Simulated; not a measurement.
The reference is PbClF (space group P4/nmm, No. 129).

```cif
data_Cl2F2Pb2
_chemical_formula_sum 'Pb2 Cl2 F2'
_space_group_name_H-M_alt 'P4/nmm :1'
_space_group_IT_number 129
_space_group_name_Hall 'P 4ab 2ab -1ab'
_cell_length_a 4.06843
_cell_length_b 4.06843
_cell_length_c 7.19293
_cell_angle_alpha 90.000
_cell_angle_beta 90.000
_cell_angle_gamma 90.000
loop_
_space_group_symop_operation_xyz
  'x, y, z'
  '-y+1/2, x+1/2, z'
  '-x, -y, z'
  'y+1/2, -x+1/2, z'
  'x+1/2, -y+1/2, -z'
  '-y, -x, -z'
  '-x+1/2, y+1/2, -z'
  'y, x, -z'
  '-x+1/2, -y+1/2, -z'
  'y, -x, -z'
  'x+1/2, y+1/2, -z'
  '-y, x, -z'
  '-x, y, z'
  'y+1/2, x+1/2, z'
  'x, -y, z'
  '-y+1/2, -x+1/2, z'
loop_
_atom_site_label
_atom_site_type_symbol
_atom_site_symmetry_multiplicity
_atom_site_Wyckoff_symbol
_atom_site_fract_x
_atom_site_fract_y
_atom_site_fract_z
_atom_site_occupancy
Pb1 Pb 2 c 0.50000 0.00000 0.20739 1
Cl1 Cl 2 c 0.00000 0.50000 0.35300 1
F1 F 2 a 0.00000 0.00000 0.00000 1
```

All numbers come from PBEsol, PAW, 420 eV (no spin-orbit coupling).

Base values:

| Quantity | Result |
|---|---|
| Pressure | 0.00 GPa |
| Band gap | 3.35 eV |

Modification: every lattice vector is stretched by 0.53 %, atoms relaxed at fixed cell.

Q: How does this affect the pressure?

A: The pressure (mean of the normal stresses, compression positive) goes from zero to -0.87 GPa.

Q: What happens to the band gap?

A: The band gap drops by 0.02 eV, from 3.35 eV to 3.33 eV.

Spin-orbit coupling, missing from the scalar runs, can matter with Pb. The cells carry an imposed strain or load. No phonon test of stability was made.
